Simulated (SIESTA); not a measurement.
**Several settings converged on a (100) slab of TiB2 (cut from a parent of space group no. 191; 6 atoms in the cell)**

```xyz
6
Lattice="3.0149 0.0000 0.0000 0.0000 3.2138 0.0000 0.0000 0.0000 18.3515" Properties=species:S:1:pos:R:3 pbc="T T T"
Ti     0.7537     0.0000     7.8703
B      2.2611     1.6069     7.0000
B      2.2611     1.6069     8.7406
Ti     2.2611     0.0000    10.4812
B      0.7537     1.6069     9.6109
B      0.7537     1.6069    11.3515
```

Base method: GGA PBE, numerical atomic orbitals DZP, PseudoDojo PBE standard norm-conserving potentials (rewritten from UPF to PSML) (SIESTA).

Base settings: XC.functional = GGA; XC.authors = PBE; potentials = PseudoDojo PBE standard; PAO.BasisSize = DZP; PAO.EnergyShift = 0.01 Ry; MeshCutoff = 300 Ry; kgrid.MonkhorstPack = 5 5 1; OccupationFunction = FD; ElectronicTemperature = 100 meV; MaxSCFIterations = 150.

Core times come from one kind of shared machine, to one figure; runs under 30 s give none.

**The vacuum**

The mesh stays at the base's, so the ladder's end is converged at best in this setting alone.

Only quantities that move along the ladder and can be compared are tabulated; forces are left out, as grid noise moves with the cell.

```csv
vacuum between outermost atoms (Å),free energy less the last step's (meV/atom)
3.0,-18.33
5.0,-5.34
7.0,0.01
10.0,0.00
14.0,0.00
30.0,0.00
```

Smallest vacuum between outermost atoms (Å) that holds the free energy within 1 meV/atom of the last step, with all finer ones: 7.0; the step before is off by 5.3 meV/atom.

**The k-point mesh**

Only quantities that move along the ladder and can be compared are tabulated.

```tsv
kgrid.MonkhorstPack	free energy less the last step's (meV/atom)	largest difference of a force vector from the last step's (eV/Å)	core time / last (rough)
2 2 1	137.75	0.459	0.5
3 3 1	4.10	0.301	0.6
5 5 1	-4.46	0.109	0.5
6 6 1	0.49	0.049	0.7
8 8 1	1.13	0.032	0.4
11 10 1	-0.24	0.004	0.4
28 26 1	0.00	0.000	1
```

Coarsest kgrid.MonkhorstPack that holds the free energy within 5 meV/atom of the last step, with all finer ones: 3 3 1; the step before is off by 140 meV/atom.

Coarsest kgrid.MonkhorstPack that holds the forces within 0.02 eV/Å of the last step, with all finer ones: 11 10 1, at about 0.4 of the last step's time; the step before is off by 0.032 eV/Å.

On the base run: the starting cell has typed, rounded lattice constants, without a prior relaxation at this level. The slab is cut from that crystal, and its faces are unrelaxed. Its lattice was rescaled by up to half a per cent. Spin polarisation is off. Values carry the incompleteness of an atom-centred basis. In the base run, forces exceed 1 eV/Å. Without a gap this mesh is coarse (it stands for a supercell whose shortest in-plane vector is 15 Å).

Left out of this page: 1 run of the series outside the window shown, repeating another row's setting, or not comparable.
